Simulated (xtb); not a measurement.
xtb 6.7.1, GFN2-xTB: Hf(NMe2)2(Me)2 (C[N](C)[Hf]([CH3])([CH3])[N](C)C), 27 atoms. The geometry is a generated start, not checked to be a minimum at this level.

```json
{
  "method": "GFN2-xTB",
  "--acc": "1 (default)",
  "--etemp (K)": "300 (default)",
  "detailed input (--input)": "none: ANC optimiser, Lindh (1995) Hessian, microcycle=20, maxdispl=1.0, hlow=0.01 (default)",
  "basis_functions": "60",
  "valence_electrons": "56"
}
```

```xyz
27

Hf    -0.4254    -0.0299    -0.1137
N      1.1639    -0.0004    -1.3626
C      1.8754     1.2245    -1.0455
C      0.7452     0.0226    -2.7496
H      2.8321     1.2727    -1.5884
H      1.2987     2.1296    -1.3276
H      2.0857     1.2524     0.0278
H      0.1370     0.9177    -2.9965
H      1.6200     0.0331    -3.4189
H      0.1657    -0.8750    -2.9757
N      0.4142     0.0143     1.7234
C      1.2015    -1.2009     1.8255
C     -0.6008     0.0372     2.7569
H      1.8169    -1.1963     2.7389
H      0.5686    -2.1096     1.8688
H      1.8703    -1.2707     0.9606
H     -1.2643    -0.8530     2.7239
H     -0.1417     0.0583     3.7568
H     -1.2081     0.9407     2.6505
C     -1.5753    -1.9090    -0.4451
H     -2.6247    -1.7316    -0.7182
H     -1.5983    -2.5387     0.4569
H     -1.1515    -2.5363    -1.2414
C     -1.6389     1.8206    -0.3410
H     -1.1039     2.6905     0.0656
H     -2.6131     1.7910     0.1650
H     -1.8494     2.0461    -1.3963
```

Charge 0 and multiplicity 1 are set for this test and not shown to be the ground state.

The structure is relaxed from this start with --opt LEVEL for the levels crude, sloppy, loose, lax, normal, tight, vtight, extreme, once each. Up to the end of the extreme run atoms move by at most 0.61 Å along an axis.

### Question
Choose the cheapest level whose final energy lies within 5 meV of that of extreme.

### Answer
lax: 21 cycles against 42, ending 1.5 meV above.

```
level    cycles  energy above the extreme run (meV)  gradient norm (eV/Å)
-------  ------  ----------------------------------  --------------------
crude         2                                  20                 0.057
sloppy        2                                  20                 0.057
loose         2                                  20                 0.057
lax          21                                 1.5                 0.075
normal       26                                0.44                 0.025
tight        32                               0.059                0.0054
vtight       40                          under 0.01                0.0025
extreme      42                                   —                0.0022
```
